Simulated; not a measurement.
Worked calculations on one periodic cell of amorphous hafnia (Hf₂₀O₄₀): Hf20O40, 60 atoms, volume 846.7 Å³, made by a melt-quench on the CHGNet potential and relaxed with DFT. O atoms were pushed apart under 1.9 Å during the dynamics, to hinder bonds among them. It is a model cell: composition and starting density were chosen by hand, and all elements were melted together. Cycles of charging were run to anneal it. Level of theory: PBE, scalar-relativistic without spin-orbit coupling (plane waves to 420 eV, PAW). Sampling: a 2×2×2 Γ-centred mesh; Fermi-Dirac width 0.02 eV; no spin polarisation. Its volume was held where the quench left it, its shape was held as a cube, and it stands at a mean pressure of -3.0 GPa with stress components up to 5.8 GPa; the relaxation ran on the zone centre alone. Its density went from a set 8.26 to 8.26 g/cm³. The cell is small and was quenched far faster than a real film, so it is one sample of the glass.

Task: Count formal charges (Hf +4, O -2). What does the count lead one to expect at the Fermi level, and what does the calculation give?

Result: 20 × (+4) + 40 × (-2) = 0. The charges balance, so the anion-derived valence states can be full and a gap can open. On this mesh the highest filled and lowest empty level lie 3.90 eV apart, the PBE gap of this cell, with a localised state at one edge or both.

Four energies for an added electron at PBE on the zone centre alone (charged cells in a uniform background, spin-polarised): neutral at the neutral geometry -337222.335 eV; charged at the neutral geometry -337207.942 eV; charged and relaxed -337208.137 eV; neutral at the charged geometry -337221.560 eV.

Task: Find the two relaxation energies and their sum, the reorganisation energy.

Result: On charging: -337207.942 − (-337208.137) = 0.195 eV. On discharging: -337221.560 − (-337222.335) = 0.775 eV. The sum is 0.970 eV. The carrier's level spreads over 7 of the 60 atoms' worth, so it counts as partly localised, most on one Hf atom with neighbours O 1.98 Å, O 1.99 Å, O 2.01 Å, O 2.01 Å, O 2.29 Å (neutral geometry). The values are uncorrected: the image energy of a point charge in this cell, 2.84 × 14.40 / (2 × 9.5) = 2.2 eV before screening, is screened by electrons alone at the fixed geometry and by ions too after relaxing, and the carrier can be spread before it relaxes, so each term can be off by up to that value times 1/ε∞, some tenths of an eV. PBE's self-interaction favours spread-out carriers, so a hybrid can localise more.

Four energies for a hole at PBE on the zone centre alone (charged cells in a uniform background, spin-polarised): neutral at the neutral geometry -337222.335 eV; charged at the neutral geometry -337232.721 eV; charged and relaxed -337233.217 eV; neutral at the charged geometry -337221.149 eV.

Task: Find the two relaxation energies and their sum, the reorganisation energy.

Result: On charging: -337232.721 − (-337233.217) = 0.496 eV. On discharging: -337221.149 − (-337222.335) = 1.186 eV. The sum is 1.682 eV. The carrier's level spreads over 3 of the 60 atoms' worth, so it counts as localised, most on one O atom with neighbours Hf 2.03 Å, Hf 2.09 Å (neutral geometry). The values are uncorrected: the image energy of a point charge in this cell, 2.84 × 14.40 / (2 × 9.5) = 2.2 eV before screening, is screened by electrons alone at the fixed geometry and by ions too after relaxing, and the carrier can be spread before it relaxes, so each term can be off by up to that value times 1/ε∞, some tenths of an eV. PBE's self-interaction favours spread-out carriers, so a hybrid can localise more.
